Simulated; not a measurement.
We consider rock-salt LaN, described by B3LYP (VWN-RPA form) (PAW).

Run with plane-wave cutoff 460 eV, 8×8×8 k mesh, Fermi–Dirac smearing 0.01 eV, scalar-relativistic PAW data made under PBE.

Cell (measured lattice):

```yaml
crystal:
  lattice:
    - [0.00000, 2.65250, 2.65250]
    - [2.65250, 0.00000, 2.65250]
    - [2.65250, 2.65250, 0.00000]
  atoms:
    - { symbol: La, position: [0.00000, 0.00000, 0.00000] }
    - { symbol: N, position: [0.50000, 0.50000, 0.50000] }
```

Question: Give the computed band gap and Γ–Γ gap.

Answer: 
- band gap = 1.28 eV (on the SCF k mesh)
- Γ–Γ gap = 4.53 eV

Note: cell and atoms aren't relaxed at this level (pressure 2.9 GPa).

Spin–orbit coupling is not included.

The computed numbers hold no vibrational or temperature effects.

Computing time: about 100 core-seconds (a rough figure).
